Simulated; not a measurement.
Take a 24-atom supercell of BP in the zinc blende structure (space group F-43m, No. 216; a = 4.5202 Å) at its relaxed geometry as the base.

The values are results of plane-wave PAW DFT at the PBEsol level (unnamed code 420 eV), scalar-relativistic without spin-orbit coupling, not measurements.

Base values:

Pressure: 0.0 GPa
Gap of the supercell: 1.21 eV
Mean distance from the defect site to its nearest host atoms: 3.70 bohr

The change: one P atom is removed, atoms relaxed at fixed cell, starting from a slightly rattled geometry.

Task: How does this affect the total moment of the cell?

Result: The total moment of the cell is 1.0 μB.

Task: What does the calculation give for the pressure after the change?

Result: The pressure goes from zero to 2.7 GPa.

Task: What does the calculation give for the gap of the supercell after the change?

Result: The gap of the supercell shrinks by 0.70 eV to 0.51 eV.

Task: What happens to the largest displacement of a host atom from its site in the perfect cell?

Result: The largest displacement of a host atom from its site in the perfect cell amounts to 0.74 Å.

Task: Predict the new mean distance from the defect site to its nearest host atoms.

Result: The mean distance from the defect site to its nearest host atoms grows by 1.12 bohr to 4.82 bohr.

The magnetic state is the one reached from the starting moments; the real material's order can differ, and small cells can't hold many antiferromagnetic ones. In so small a cell the defect repeats every few ångströms: this is an ordered compound, not a dilute defect. Seeded moments were not kept for P vacancy. Where the two band edges lie in opposite spin channels, the gap is a spin-flip gap. The defect cell is spin-polarised and ends with 1.0 μB.
